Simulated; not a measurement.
Base system: SiC in the wurtzite structure (space group P6_3mc, No. 186; a = 3.092 Å, c = 5.074 Å). Axes: x lies along a and z along c of the hexagonal cell.

The change: biaxial strain −1.45 %, plane normal [001], relaxed out of plane (Cartesian); in-plane vectors clamped, the third vector and the atoms free.

Levels (PAW, earlier PAW set): PBE (420 eV, no spin-orbit coupling); r2SCAN (500 eV, without spin-orbit coupling); HSE06 (420 eV, scalar-relativistic without spin-orbit coupling); PBE+SOC (420 eV, noncollinear with spin-orbit coupling).

One geometry, relaxed with PBE, under each level:

Notes on the quantities. electron mass: principal values.

The valence-band top lists the three highest levels at Γ (Kramers pairs under SOC), from the VBM.

| level | band gap | lowest conduction level above the VBM at special points | valence-band top at Γ | electron mass | pressure |
|---|---|---|---|---|---|
| PBE | 2.12 eV | K 2.12 eV; M 2.89 eV; L 3.19 eV; H 4.94 eV | 0.00, 0.00, -0.29 eV | 0.27, 0.43, 0.43 mₑ (at K) | 6.01 GPa |
| r2SCAN | 2.49 eV | K 2.49 eV; M 3.33 eV; L 3.62 eV; H 5.44 eV | – | 0.26, 0.42, 0.42 mₑ (at K) | 2.57 GPa |
| HSE06 | 3.01 eV | K 3.01 eV; M 3.85 eV; L 4.18 eV; Γ 6.30 eV | – | – | – |
| PBE+SOC | 2.12 eV | K 2.12 eV; M 2.88 eV; L 3.19 eV; H 4.93 eV | 0.00, -0.01, -0.29 eV | 0.27, 0.43, 0.43 mₑ (at K) | 6.00 GPa |

Single points use the geometry relaxed with PBE. Their cutoffs differ, which shifts pressures a little. HSE06 gaps are upper bounds (no full band path). The spin-orbit shifts are approximate. Masses are band curvatures over ±0.01 Å⁻¹ around the edge. Stability against distortions was not tested.
